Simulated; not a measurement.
**Carrier doping in hypothetical R-3 C**

The parent structure is C (space group R-3, No. 148; a hypothetical phase, not in the database extracts checked).

```xyz
8
Lattice="3.1783 1.8350 1.2910 -3.1783 1.8350 1.2910 0.0000 -3.6700 1.2910" Properties=species:S:1:pos:R:3 pbc="T T T"
C      0.9839     1.2665     2.8256
C     -0.9839    -1.2665     1.0474
C     -1.5888     0.2188     2.8256
C      1.5888    -0.2188     1.0474
C      0.6049    -1.4853     2.8256
C     -0.6049     1.4853     1.0474
C      0.0000     0.0000     2.7062
C      0.0000     0.0000     1.1669
```

Carriers are added at fixed cell with a uniform background; the Fermi–Dirac width is that of 300 K.

Computed with PBE, no spin-orbit coupling.

Notes on the quantities. Fermi level from band edge: Fermi level relative to the doped band's edge (positive inside the band; to 0.05 eV).

```json
[
 {"hole density (10^21 cm⁻³)": "2", "Fermi level from band edge (eV)": "0.50"},
 {"hole density (10^21 cm⁻³)": "3", "Fermi level from band edge (eV)": "0.65"},
 {"hole density (10^21 cm⁻³)": "10", "Fermi level from band edge (eV)": "?"},
 {"hole density (10^21 cm⁻³)": "20", "Fermi level from band edge (eV)": "1.65"}
]
```

Q: Fit E_F = C n^s, fitted as a line in log–log form (a parabolic band gives s = 2/3) to the rows shown and predict the withheld row.

A: Least squares on the printed values gives C = 0.36 eV, s = 0.51 (largest residual 0.02 eV); this predicts 1.16 eV, and the run gives 1.15 eV, in agreement.

Charged cell with a jellium background: band edges are those of the host's band count, energies are not comparable with the neutral cell, and many-body gap narrowing is missing. No phonon test of stability was made.
